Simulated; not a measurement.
Start from Ga3Co (space group P4_2/mnm, No. 136; non-magnetic).

```yaml
crystal:
  lattice:
    - [6.16845, 0.00000, 0.00000]
    - [0.00000, 6.16845, 0.00000]
    - [0.00000, 0.00000, 6.36093]
  atoms:
    - { symbol: Ga, position: [0.50000, 0.00000, 0.00000] }
    - { symbol: Ga, position: [0.50000, 0.00000, 0.50000] }
    - { symbol: Ga, position: [0.00000, 0.50000, 0.50000] }
    - { symbol: Ga, position: [0.00000, 0.50000, 0.00000] }
    - { symbol: Ga, position: [0.65214, 0.34786, 0.74435] }
    - { symbol: Ga, position: [0.34786, 0.65214, 0.25565] }
    - { symbol: Ga, position: [0.15214, 0.15214, 0.24435] }
    - { symbol: Ga, position: [0.84786, 0.84786, 0.75565] }
    - { symbol: Ga, position: [0.34786, 0.65214, 0.74435] }
    - { symbol: Ga, position: [0.65214, 0.34786, 0.25565] }
    - { symbol: Ga, position: [0.84786, 0.84786, 0.24435] }
    - { symbol: Ga, position: [0.15214, 0.15214, 0.75565] }
    - { symbol: Co, position: [0.84610, 0.15390, 0.00000] }
    - { symbol: Co, position: [0.15390, 0.84610, 0.00000] }
    - { symbol: Co, position: [0.34610, 0.34610, 0.50000] }
    - { symbol: Co, position: [0.65390, 0.65390, 0.50000] }
```

Cartesian axes are those of the cell as printed.

Level of theory: PBEsol, PAW, 420 eV (without spin-orbit coupling).

Strains are applied to the cell and any free atomic positions relax; under biaxial strain the out-of-plane vector relaxes too.

One change was made to it. Results:

The volume per atom drops by 0.494 Å³ (15.13 Å³ → 14.63 Å³); the energy grows by 23 meV/atom; the pressure (mean of the normal stresses, compression positive) goes from zero to 5.2 GPa.

Which of these changes matches the shifts?
A) biaxial strain +1.66 %, plane normal [001], relaxed out of plane
B) biaxial strain −3.19 %, plane normal [001], relaxed out of plane
C) biaxial strain +2.65 %, plane normal [001], relaxed out of plane
D) uniaxial strain ε_zz = −4.34 %

B, biaxial strain −3.19 %, plane normal [001], relaxed out of plane. For comparison, the energy relative to the base in the other runs: biaxial strain +2.65 %, plane normal [001], relaxed out of plane gives +14 meV/atom; biaxial strain +1.66 %, plane normal [001], relaxed out of plane gives +5.5 meV/atom; uniaxial strain ε_zz = −4.34 % gives +15 meV/atom.

Without a gap, meshes like the base's 6×6×6 leave anisotropic stresses uncertain by several tenths of a GPa, and small strain energies with them. Whether these cells are dynamically stable was not tested. Starting moments died away, wholly or in part, for the base; another magnetic solution may exist. The final runs are not spin-polarised.
